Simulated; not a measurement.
NH2 on the 1x1 (0001) surface of hcp Co, ferromagnetic, one in a 2x2 cell, energies for each (21.5 Å²). Energies are against NH3(g) − ½ H2(g), without zero-point or thermal terms; each row is named by its start. No converged result for: 2 more starts.

Computed with PBE (plane waves to 420 eV, PAW).

Model: 19-atom slab, 6.0 Å thick at the start under the adsorbate (thin: gaps and levels are the slab's own), 7x7x1 mesh, Fermi-Dirac 0.1 eV, dipole correction, 8 atoms held, the rest relaxed; each run with such symmetry as its start has; spin-polarised, no spin-orbit, no U, no dispersion correction.

A negative adsorption energy means that the adsorbate is more stable on the surface than in its reference. Starts that drift may end in the same place. Heights count from the host atoms within 0.3 Å of the top one.

```
starting site                           E_ads (eV)  height (Å)  nearest host atom (Å)  bonded to  Δ work function (eV)  lateral drift (Å)  moment (μB)
--------------------------------------  ----------  ----------  ---------------------  ---------  --------------------  -----------------  -----------
top Co                                        0.05        1.52                Co 1.95       3 Co                 -1.78                1.3         26.9
hollow Co-Co-Co over Co at depth 2.0 Å        0.05        1.52                Co 1.95       3 Co                 -1.78                0.2         26.9
```
